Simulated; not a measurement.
**Y on the 1x1 (100) surface of rock-salt TaC (cut with top plane C + Ta), one in a 2x2 cell, started at the site 'top C'**

Level of theory: PBE (plane waves to 420 eV, PAW).

Model: 33-atom slab, 6.8 Å thick at the start under the adsorbate (thin: gaps and levels are the slab's own), 5x5x1 mesh, Fermi-Dirac 0.1 eV, dipole correction, 16 atoms held, the rest relaxed; held to the start's symmetry, so lower structures may exist; no spin, no spin-orbit, no U, no dispersion correction. At the end it sits on top of C, with 4 surface Ta as the next neighbours. In PBE it is, or lies within 0.03 eV of, the lowest of the starts that converged.

```json
{
 "adsorption energy against an atom of hcp Y": "0.96 eV",
 "work_function_of_the_top_face": "2.44 eV",
 "change_of_the_work_function": "-1.06 eV",
 "change_of_the_step_from_the_bottom_to_the_top_vacuum_level_against_the_clean_slab": "-1.17 eV",
 "energy_released_by_relaxation": "0.89 eV",
 "height of the binding atom over the mean of the host atoms within 0.3 Å of the top one": "2.316 Å",
 "nearest_host_atoms_of_the_binding_atom": "C at 2.26 Å, Ta at 3.29 Å, Ta at 3.29 Å",
 "largest_move_of_a_host_atom": "0.11 Å",
 "cost": "roughly 4 core-minutes"
}
```

A negative adsorption energy means that the adsorbate is more stable on the surface than in its reference.
